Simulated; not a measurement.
Base system: InSb in the wurtzite structure (space group P6_3mc, No. 186; a cell from a computed database, its experimental status unchecked).

```yaml
crystal:
  lattice:
    - [4.62387, 0.00000, 0.00000]
    - [-2.31194, 4.00439, 0.00000]
    - [0.00000, 0.00000, 7.61400]
  atoms:
    - { symbol: In, position: [0.33333, 0.66667, 0.98800] }
    - { symbol: In, position: [0.66667, 0.33333, 0.48800] }
    - { symbol: Sb, position: [0.33333, 0.66667, 0.36200] }
    - { symbol: Sb, position: [0.66667, 0.33333, 0.86200] }
```

All numbers come from r2SCAN, PAW, 500 eV (no SOC), earlier PAW set.

Base values:

- c/a ratio = 1.647
- Volume per atom = 35.24 Å³

The change: P takes the place of In on all its sites; the structure is relaxed again.

Task: How does this affect the c/a ratio and volume per atom?

Result: The c/a ratio drops by 0.421 to 1.226; the volume per atom falls by 6.709 Å³, from 35.24 Å³ to 28.54 Å³.

No phonon test of stability was made. As relaxed here, SbP is a hypothetical phase, not in the database extracts checked. The base started in Cmc2_1 and relaxed to P6_3mc at this level. All final runs are without spin polarisation. SbP changed shape or symmetry markedly on relaxing and may have left the parent's structure type. This is not the structure that InSb has at room temperature and ambient pressure.
